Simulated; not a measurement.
## Pulling apart fcc Rh on a (211) plane

A periodic column of 16 atoms of fcc Rh on a (211) plane, 12.5 Å high with a cross-section of 17.97 Å², is opened rigidly by δ between two planes (Rh and Rh) that lie 0.78 Å apart in the crystal; no atom relaxes. E is the energy per area over the closed crystal. It reaches 4.84 J/m² at δ = 3.5 Å and 4.897 J/m² at 7 Å, which is taken as W, the work of separation into unrelaxed faces. Rose's binding relation, made for metals, has E = W·[1 - (1 + t)·exp(-t)] with t = δ/λ, so each row gives a t, and t should be a line through zero in δ. At large t a small error in W moves t much: 1 % in W is about 0.05 at t = 3. Computed with PBE (plane waves to 420 eV, PAW). All rows share a 15×7×4 k mesh and Fermi-Dirac smearing of 0.1 eV (energies taken to zero smearing), without spin polarisation or spin-orbit coupling.

```csv
δ (Å),t,E (J/m²)
0.30,0.55,0.516
0.45,0.81,0.962
0.60,1.07,1.428
0.80,1.42,2.025
1.00,1.75,2.561
1.70,?,?
```

**Question.** Using a straight line, estimate the missing t at δ = 1.70 from the other rows, showing the fit.

**Answer.** With u = δ - 0.63, the rows have u = -0.33000, -0.18000, -0.03000, 0.17000, 0.37000. Means: u 0, t 1.120. About the means, the sum of products is 0.52950 and the sum of squares of u is 0.30800; the slope is their ratio. Least squares gives t = 1.120 + 1.719·u. Residuals (row less fit): -0.003, -0.001, 0.002, 0.008, -0.006; standard error 0.006 (degrees of freedom: 3). The slope gives λ = 0.58 Å, and the line's value at δ = 0 is 0.04, where the relation has zero. The relation's largest opening stress is W/(e·λ) = 4.897/(2.718 × 0.58) × 10 = 31 GPa; the steepest step between computed openings has 31 GPa. At the withheld row, u = 1.07000, so t = 1.120 + 1.719 × 1.07000 = 2.959. The calculation gives 2.96, which the fit meets to the printed digits. The row lies outside the fitted rows, so this is an extrapolation.

 Openings of 0.15, 1.3, 2.2 and 2.8 Å were run too and aren't shown. Only series are tabulated where E rises all the way to W of 0.6 J/m² or more and the shown t lie near a line through zero, so the table doesn't show how often the relation holds.

In energy, the predicted t means E = 4.897 × [1 - (1 + 2.96)·exp(-2.96)] = 3.89 J/m², against 3.89 J/m² from the run.

Each row is one calculation, so residuals can be the form's limits or numerical noise.
